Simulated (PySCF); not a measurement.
PySCF 2.14.0, MP2 (frozen core)/cc-pvdz: C[C@H]1N[SiH2]N(C)[SiH2]1, 19 atoms. The geometry is a generated start, not checked to be a minimum at this level.

```
Quantity                                               Value
-------------------------------  ---------------------------
task                                                     mp2
basis                                                cc-pvdz
two-electron scheme              exact four-centre integrals
frozen core                                             true
mf.init_guess                                minao (default)
mf.DIIS                                      CDIIS (default)
mf.diis_space                                    8 (default)
mf.conv_tol                                  1e-09 (default)
basis functions (reference run)                          166
```

On 4 threads, 1 BLAS thread. Build: conda-forge: OpenMP (GNU), OpenBLAS with its own threads, libcint, Libxc. Single runs; times are not shown.

Values of mol.max_memory tried: 8000 MB, 4000 MB, 2000 MB, 1000 MB, 500 MB, 300 MB, 200 MB.

Question: Which of these memory settings still run, and by which path?

Answer: It runs down to 200 MB, the lowest tried, with the same result. At 8000 MB: SCF integrals in memory, transformation in memory. From 1000 MB down: SCF integrals in memory, transformation through a file. From 500 MB down: direct SCF, transformation through a file.

```csv
mol.max_memory,path,peak memory
8000 MB,"SCF integrals in memory, transformation in memory",1.2 GiB
4000 MB,"SCF integrals in memory, transformation in memory",1.2 GiB
2000 MB,"SCF integrals in memory, transformation in memory",1.2 GiB
1000 MB,"SCF integrals in memory, transformation through a file",1.6 GiB
500 MB,"direct SCF, transformation through a file",0.86 GiB
300 MB,"direct SCF, transformation through a file",0.86 GiB
200 MB,"direct SCF, transformation through a file",0.86 GiB
```

Peak memory is the kernel's count for the largest process, libraries included and scratch files not. The peak passes the setting at 1000 MB, 500 MB, 300 MB, 200 MB: it is no hard cap. MP2's transformation through a file may take 2000 MB even at lower settings.
